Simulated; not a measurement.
TiN, response to strain

Base system: TiN in the rock salt structure (space group Fm-3m, No. 225; a = 4.2474 Å; relaxed with 0.1 eV smearing). Axes: x, y, z lie along the cube axes.

Strains are applied to the cell and any free atomic positions relax; under biaxial strain the out-of-plane vector relaxes too; under stress the whole cell relaxes.

Method: PBE, PAW, cutoff 420 eV, scalar-relativistic without spin-orbit coupling, earlier PAW set.

Notes on the quantities. energy relative to the base: free energy F; pressure: mean of the normal stresses, compression positive.

```tsv
change	energy relative to the base	volume per atom	pressure
base	0 meV/atom	9.58 Å³	0.0 GPa
biaxial strain −0.85 %, plane normal [001], relaxed out of plane	+2.9 meV/atom	(withheld)	(withheld)
isotropic strain −5.31 %	+0.250 eV/atom	8.13 Å³	64.0 GPa
isotropic strain −4.85 %	+0.206 eV/atom	8.25 Å³	56.5 GPa
isotropic strain −4.26 %	+155 meV/atom	8.41 Å³	(withheld)
isotropic strain −1.15 %	+10 meV/atom	9.25 Å³	10.3 GPa
uniaxial strain ε_yy = +0.33 %	+0.2 meV/atom	9.61 Å³	-0.9 GPa
uniaxial strain ε_zz = −4.01 %	+33 meV/atom	9.19 Å³	13.5 GPa
uniaxial stress, 2 GPa tension along z	+0.2 meV/atom	(withheld)	–
tensor shear ε_xy = +1.78 %	+6.3 meV/atom	9.58 Å³	0.1 GPa
```

Q: Some entries are withheld; estimate them.

A: 
- biaxial strain −0.85 %, plane normal [001], relaxed out of plane, volume per atom: 9.45 Å³
- biaxial strain −0.85 %, plane normal [001], relaxed out of plane, pressure: 3.9 GPa
- isotropic strain −4.26 %, pressure: 47.6 GPa
- uniaxial stress, 2 GPa tension along z, volume per atom: 9.60 Å³

Stability under load was not tested beyond the relaxation. The final runs are not spin-polarised. An odd electron count without spin: TiN.
